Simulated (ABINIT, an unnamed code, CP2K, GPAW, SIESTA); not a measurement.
**Ga₃P (I4/mmm, 4 atoms in the cell) computed with different codes at matched settings**

Self-consistent single point.

```xyz
4
Lattice="-1.8830 1.8830 5.1931 1.8830 -1.8830 5.1931 1.8830 1.8830 -5.1931" Properties=species:S:1:pos:R:3 pbc="T T T"
Ga     0.0000     1.8830     2.5965
Ga     1.8830     0.0000     2.5965
Ga     0.0000     0.0000     5.1931
P      0.0000     0.0000     0.0000
```

Shared settings, as the unnamed code writes them: kpoints.mp_grid.grid = 8 8 8; scf.occupations.method = fermi_dirac; scf.occupations.width = 0.1 eV. Potentials and cutoffs stand in the table.

| code | model | pressure (GPa) | cutoff |
|---|---|---|---|
| GPAW | LDA (Perdew-Wang 92), GPAW PAW datasets LDA (gpaw-data 1.0.1) | -5.05 | 600 eV |
| SIESTA | LDA PW92, numerical atomic orbitals DZP, PseudoDojo LDA standard norm-conserving potentials (rewritten from UPF to PSML) | -3.79 | grid 350 Ry |
| ABINIT | LDA (PW92), norm-conserving pseudopotentials (PseudoDojo nc-sr-04 LDA standard) | -5.39 | 40 Ha |
| CP2K | LDA (Pade form), GPW, DZVP-MOLOPT-SR-GTH basis, GTH-PADE potentials (GTH_POTENTIALS) | -4.53 | grid 600 Ry |
| unnamed code | LDA (PW92), PAW files made with PBE | -5.33 | default |

No clean gap comes from GPAW, SIESTA, ABINIT, CP2K and the unnamed code: levels at the Fermi energy touch, overlap or are partly filled at this smearing.

The spread over the programs that give each value: pressure within 1.60 GPa.

SIESTA and CP2K use small atom-centred bases, whose incompleteness enters pressures, forces and empty levels differently from a plane-wave cutoff. The unnamed code's pressure is given at a fixed set of plane waves, as the other plane-wave codes print theirs. In the pressure, SIESTA (by 1.54) lies more than 1 GPa from the median of the plane-wave programs.

The starting cell comes from a database of computed structures (which also holds hypothetical and non-ambient phases and stackings), without a prior relaxation at this level.

Left out of this page: Elk and FLEUR (not drawn, or without a comparable value).

Keys are those of the unnamed code.
